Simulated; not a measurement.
Several settings converged on GaAs (F-43m, 2 atoms in the cell)

```
CELL_PARAMETERS angstrom
      0.00000     2.83913     2.83913
      2.83913     0.00000     2.83913
      2.83913     2.83913     0.00000
ATOMIC_POSITIONS crystal
  Ga 0.00000 0.00000 0.00000
  As 0.25000 0.25000 0.25000
```

Base method: PBEsol, PAW files made with PBE (plane waves).

Base settings: basis.ecutwfc = 30.9 Ry; kpoints.mp_grid.grid = 8 8 8; hamiltonian.xc = pbesol; hamiltonian.pseudopotentials = {kind: paw} (the program's default PAW files); scf.occupations.method = fermi_dirac; scf.occupations.width = 0.0015 Ry.

The count of work is k-points × plane waves × bands × iterations; it is no time. Core times come from one kind of shared machine, to one figure; runs under 30 s give none.

**The force threshold of a relaxation**

On GaAs (R3m, 2 atoms in the cell): one atom moved by 0.15 angstrom.

In this ladder: relax = atoms. The threshold holds for each Cartesian component of the force, while the table gives the force's length, which can therefore end somewhat above the threshold.

The mesh stays at the base's, so the ladder's end is converged at best in this setting alone.

Only quantities that move along the ladder and can be compared are tabulated.

```tsv
relax.f_tol	largest force left (eV/Å)	relaxation steps
0.2 eV/Å	0.0080	3
0.1 eV/Å	0.0079	3
0.05 eV/Å	0.0078	4
0.03 eV/Å	0.0078	4
0.02 eV/Å	0.0078	4
0.01 eV/Å	0.0078	4
0.005 eV/Å	0.0079	4
0.002 eV/Å	0.0001	5
0.001 eV/Å	0.0001	6
```

Coarsest relax.f_tol that holds the largest force left within 0.005 eV/Å of the last step, with all finer ones: 0.002 eV/Å; the step before is off by 0.0078 eV/Å.

**The size of a vacancy's supercell**

On GaAs (F-43m, 4 atoms in the cell), and larger cells.

Steps: 2 x 1 x 1 supercell, one Ga atom taken out, nothing relaxed; 2 x 2 x 1 supercell, one Ga atom taken out, nothing relaxed; and so on, with the mesh thinned in proportion.

Only quantities that move along the ladder and can be compared are tabulated.

```tsv
atoms	energy of the cell with the vacancy less the whole one (holds the removed atom on the program's zero: only its change counts) (eV)	count of work / last	core time / last (rough)
4	3746.429	0.048	–
8	3746.483	0.18	–
16	3746.506	0.18	–
24	3746.557	0.84	0.5
36	3746.587	1.6	1
54	3746.595	1.0	1
```

Smallest size that holds the energy of the cell with the vacancy less the whole one (holds the removed atom on the program's zero: only its change counts) within 0.1 eV of the last step, with all finer ones: 16, at 0.18 of the last step's count of work; the step before is off by 0.11 eV.

On the base run: the starting cell has typed, rounded lattice constants, without a prior relaxation at this level. Its lattice was rescaled by up to half a per cent.

Keys are those of the program.
